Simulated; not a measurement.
```xyz
40
Lattice="3.6699 0.0000 0.0000 0.0000 5.7966 0.0000 0.0000 0.0000 28.6081" Properties=species:S:1:pos:R:3 pbc="T T T"
Zn     0.0000    -0.0174     0.1061
O      0.0000     2.0675     0.2421
Zn     1.8350     2.8607     0.9246
O      1.8350     4.9629     0.7965
Zn     1.8350    -0.0702     2.6645
O      1.8350     2.0580     2.7710
Zn     0.0000     2.8282     3.4510
O      0.0000     4.9550     3.3566
Zn     0.0000    -0.0716     5.2208
O      0.0000     2.0551     5.3129
Zn     1.8350     2.8266     5.9969
O      1.8350     4.9533     5.9048
Zn     1.8350    -0.0701     7.7667
O      1.8350     2.0567     7.8611
Zn     0.0000     2.8281     8.5531
O      0.0000     4.9563     8.4466
Zn     0.0000    -0.0376    10.2930
O      0.0000     2.0646    10.4211
Zn     1.8350     2.8809    11.1116
O      1.8350     4.9658    10.9755
Cd     1.8350     0.0517    13.0478
O      1.8350     2.2945    13.0097
Cd     0.0000     2.9529    14.0673
O      0.0000     5.1931    14.1019
Cd     0.0000     0.0605    16.2185
O      0.0000     2.2983    16.1910
Cd     1.8350     2.9557    17.2547
O      1.8350     5.1937    17.2732
Cd     1.8350     0.0574    19.3918
O      1.8350     2.2954    19.3743
Cd     0.0000     2.9557    20.4339
O      0.0000     5.1937    20.4515
Cd     0.0000     0.0574    22.5711
O      0.0000     2.2954    22.5525
Cd     1.8350     2.9587    23.6072
O      1.8350     5.1966    23.6347
Cd     1.8350     0.0546    25.7584
O      1.8350     2.2948    25.7238
Cd     0.0000     2.9500    26.7780
O      0.0000     5.1928    26.8160
```

Levels used, each named beside its values: PBE (plane waves to 420 eV, PAW); HSE06 (plane waves to 420 eV, PAW); HSE06 with spin-orbit coupling (plane waves to 420 eV, PAW). Geometries and values that name no level are of the first. Values not marked SOC have no spin–orbit coupling; PBE gaps are too small against experiment. Its k-point mesh 9×5×1, Fermi–Dirac width 0.01 eV. HSE06 ran on meshes of its own (5×3×1); its edges and gaps are taken over the mesh and over extra points off it, mostly where PBE has its edges.

This cell holds two materials in layers. Name them, and give its gap.

A (10-10) superlattice of 5 layers of ZnO and 5 of CdO (both in the wurtzite type), in-plane lattice that of CdO; the cell holds Zn10O20Cd10 (CdO held in this type, which need not be the stable form).
| Property | Result |
|---|---|
| strain of bulk ZnO held on this lattice, in plane and along the normal | +11.91 and +9.50 %, then -10.28 % |
| PBE gap of the superlattice over the mesh and listed points off it | under 0.05 eV, a closing that PBE's small gaps can cause |
| HSE06 gap of the superlattice over the mesh and listed points off it | 1.31 eV |
| HSE06+SOC gap of the superlattice over the mesh and listed points off it | 1.31 eV |
